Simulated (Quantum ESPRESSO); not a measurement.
Quantum ESPRESSO run on CdSiP2 (P1, 8 atoms in the cell): self-consistent single point.

Level of theory: PBE, GBRV 1.5 ultrasoft (PBE) pseudopotentials (plane waves; Quantum ESPRESSO 7.5).

The change in words: atoms moved at random. Reference geometry:
```yaml
crystal:
  lattice:
    - [-2.75250, 2.75250, 5.42432]
    - [2.75250, -2.75250, 5.42432]
    - [2.75250, 2.75250, -5.42432]
  atoms:
    - { symbol: Cd, position: [0.75000, 0.25000, 0.50000] }
    - { symbol: Cd, position: [0.00000, 0.00000, 0.00000] }
    - { symbol: Si, position: [0.25000, 0.75000, 0.50000] }
    - { symbol: Si, position: [0.50000, 0.50000, 0.00000] }
    - { symbol: P, position: [0.13240, 0.12500, 0.50740] }
    - { symbol: P, position: [0.61760, 0.62500, 0.49260] }
    - { symbol: P, position: [0.37500, 0.86760, 0.99260] }
    - { symbol: P, position: [0.87500, 0.38240, 0.00740] }
```

Reference input (self-consistent single point, DFT, PBE, plane waves, GBRV 1.5 ultrasoft (PBE) pseudopotentials): ecutwfc = 40 Ry; ecutrho = 200 Ry; occupations = smearing; smearing = gauss; degauss = 0.0099958 Ry; potentials = {Cd: cd_pbe_v1.uspp.F.UPF, Si: si_pbe_v1.uspp.F.UPF, P: p_pbe_v1.5.uspp.F.UPF}; K_POINTS = automatic 5 5 5 0 0 0; conv_thr = 1e-11 Ry. This run's input differs from it in these lines:

```diff
@@ -26,10 +26,10 @@
 ATOMIC_POSITIONS angstrom
-Cd    0.00000000    2.75249500    2.71216200
-Cd    0.00000000    0.00000000    0.00000000
-Si    2.75249500    0.00000000    2.71216200
-Si    0.00000000    0.00000000    5.42432400
-P     1.37624750    1.41698443   -1.35608100
-P     1.37624750    1.33551057    4.06824300
-P     4.08800557    1.37624750    1.35608100
-P    -1.33551057    1.37624750    6.78040500
+Cd   -0.01942161    2.78836552    2.67602515
+Cd    0.02718639    0.00327822   -0.00487647
+Si    2.76230214   -0.02413112    2.64060974
+Si   -0.00439298    0.07515412    5.46340083
+P     1.36402642    1.46040228   -1.30013452
+P     1.37754668    1.26582291    4.06187484
+P     4.05976498    1.27888625    1.38290971
+P    -1.30952427    1.40970408    6.77750299
 K_POINTS automatic
```

Output (repeated stretches shortened):

```
     Self-consistent Calculation

     iteration #  1     ecut=    40.00 Ry     beta= 0.70

     Threshold (ethr) on eigenvalues was too large:
     Diagonalizing with lowered threshold

     negative rho (up, down):  4.366E-02 0.000E+00

     total energy              =    -310.68183264 Ry
     estimated scf accuracy    <       0.26641483 Ry

     iteration #  2     ecut=    40.00 Ry     beta= 0.70

     negative rho (up, down):  4.489E-02 0.000E+00

     total energy              =    -310.74591482 Ry
     estimated scf accuracy    <       0.08731657 Ry

     iteration #  3     ecut=    40.00 Ry     beta= 0.70

     negative rho (up, down):  4.523E-02 0.000E+00

     total energy              =    -310.76312196 Ry
     estimated scf accuracy    <       0.00244335 Ry

   [... 8 blocks of this kind left out ...]

     iteration # 12     ecut=    40.00 Ry     beta= 0.70

     negative rho (up, down):  4.546E-02 0.000E+00

     total energy              =    -310.76394886 Ry
     estimated scf accuracy    <          1.5E-11 Ry

     iteration # 13     ecut=    40.00 Ry     beta= 0.70

     negative rho (up, down):  4.546E-02 0.000E+00
     End of self-consistent calculation

     the Fermi energy is     8.0147 ev

!    total energy              =    -310.76394886 Ry
     estimated scf accuracy    <          2.6E-12 Ry
     smearing contrib. (-TS)   =      -0.00000000 Ry
     internal energy E=F+TS    =    -310.76394886 Ry

     convergence has been achieved in  13 iterations

     negative rho (up, down):  4.546E-02 0.000E+00

     Forces acting on atoms (cartesian axes, Ry/au):

     atom    1 type  1   force =    -0.00331301   -0.01255085    0.01839784
     atom    2 type  1   force =    -0.01936341   -0.01210312   -0.01562989
     atom    3 type  2   force =    -0.00655466   -0.00542352    0.05169028
     atom    4 type  2   force =     0.00782009   -0.03862810   -0.01155609
     atom    5 type  3   force =     0.01503928    0.09194006   -0.02581094
   [... lines left out ...]
     Total force =     0.182845     Total SCF correction =     0.000004
   [... lines left out ...]

     negative rho (up, down):  4.546E-02 0.000E+00
          total   stress  (Ry/bohr**3)                   (kbar)     P=       52.88
   0.00039617   0.00008366  -0.00010286           58.28       12.31      -15.13
   0.00008366   0.00040275  -0.00003817           12.31       59.25       -5.62
  -0.00010286  -0.00003817   0.00027959          -15.13       -5.62       41.13

   JOB DONE.
```

The run converged in 13 iterations. Against the reference run the free energy goes down by 21.5 meV/atom, the pressure goes from 5.45 to 5.29 GPa, the largest force goes from 2.543 to 2.486 eV/Å and the gap on the mesh goes from 1.208 to 1.092 eV.

The starting cell was generated: these elements placed on a structure prototype, without a prior relaxation; it need not be a known phase or ordering of this composition. Its lattice was rescaled by a random factor within 2.5 % of one. For this run, on top of that: atoms moved at random. With a pressure of about 5 GPa the cell is away from its equilibrium volume at this level. Forces in this geometry exceed 1 eV/Å.

Cost on one core of a shared machine: roughly 4 min.
